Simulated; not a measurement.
Take YN in the rock salt structure (space group Fm-3m, No. 225; a = 4.896 Å) as the base. Axes: x, y, z lie along the cube axes.

The values are results of r2SCAN, PAW, 500 eV (without spin-orbit coupling), not measurements.

It is then changed as follows: the cell is scaled by 0.9850 in all directions; the atoms relax in the strained cell.

Q: Predict the stress tensor and what it implies for the stiffness.

A: Stress of the strained cell less that of the base (GPa, compression positive):
```
   8.45    0.00    0.00
   0.00    8.45    0.00
   0.00    0.00    8.45
```

Then B = −ΔP/(ΔV/V₀) with ΔV/V₀ = -0.0443 gives secant stiffness values (nonlinear terms included at this strain): B ≈ 191 GPa.

As a check, the harmonic strain energy −½ V₀ Δσ:ε is 17 meV/atom; the computed energy rise is 16 meV/atom.

Whether these cells are dynamically stable was not tested.
